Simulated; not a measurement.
**The k-point mesh converged on a non-magnetic (110) slab of Cr (cut from a parent of space group no. 229; 5 atoms in the cell)**

```yaml
crystal:
  lattice:
    - [2.48667, 0.00000, 0.00000]
    - [-3.31556, 2.34446, 0.00000]
    - [0.00000, 0.00000, 22.12139]
  atoms:
    - { symbol: Cr, position: [0.00000, 0.75000, 0.31644], spin: 3.0 }
    - { symbol: Cr, position: [0.00000, 0.25000, 0.40822], spin: 3.0 }
    - { symbol: Cr, position: [0.00000, 0.75000, 0.50000], spin: 3.0 }
    - { symbol: Cr, position: [0.00000, 0.25000, 0.59178], spin: 3.0 }
    - { symbol: Cr, position: [0.00000, 0.75000, 0.68356], spin: 3.0 }
```
(The spins are starting values, not results.)

Base method: PBE (plane waves, PAW).

Base settings: basis.ecutwfc = 420 eV; kpoints.mp_grid.grid = 10 10 1; hamiltonian.xc = pbe; hamiltonian.pseudopotentials = {kind: paw} (the program's default PAW files); magnetization.spin_polarized = true; scf.occupations.method = fermi_dirac; scf.occupations.width = 0.1 eV.

The count of work is k-points × plane waves × bands × iterations; it is no time. 

**The k-point mesh**

Only quantities that move along the ladder and can be compared are tabulated.

These are the values that this program gave, and no reference: magnetic slabs can end in a higher state.

```tsv
kpoints.mp_grid.grid	free energy less the last step's (meV/atom)	largest difference of a force vector from the last step's (eV/Å)	count of work / last
4 4 1	9.23	0.291	0.022
5 5 1	-9.48	0.062	0.028
6 6 1	-9.05	0.037	0.040
7 7 1	1.16	0.026	0.047
9 9 1	-1.55	0.006	0.073
10 10 1	1.52	0.018	0.090
12 12 1	-1.61	0.009	0.12
14 14 1	0.55	0.009	0.17
16 16 1	-0.13	0.005	0.21
19 19 1	0.21	0.003	0.29
22 22 1	0.13	0.000	0.39
26 26 1	0.02	0.000	0.53
31 31 1	-0.02	0.000	0.75
36 36 1	0.00	0.000	1.0
```

Coarsest kpoints.mp_grid.grid that holds the forces within 0.02 eV/Å of the last step, with all finer ones: 9 9 1, at 0.073 of the last step's count of work; the step before is off by 0.026 eV/Å.

Coarsest kpoints.mp_grid.grid that holds the free energy within 2 meV/atom of the last step, with all finer ones: 7 7 1, at 0.047 of the last step's count of work; the step before is off by 9.0 meV/atom.

Two neighbours can agree and both be off: 5 5 1 and 6 6 1 differ by 0.43 meV/atom in the free energy, yet lie about 9.0 meV/atom from the last step.

On the base run: the starting cell has typed, rounded lattice constants, without a prior relaxation at this level. The slab is cut from that crystal, and its faces are unrelaxed. Its lattice was rescaled by up to half a per cent. The starting moments vanished: the run ended non-magnetic, which need not be the lowest state. The program warned that a starting moment was not kept.

Left out of this page: 2 runs of the series stopped by limits of time or memory.

Keys are those of the program.
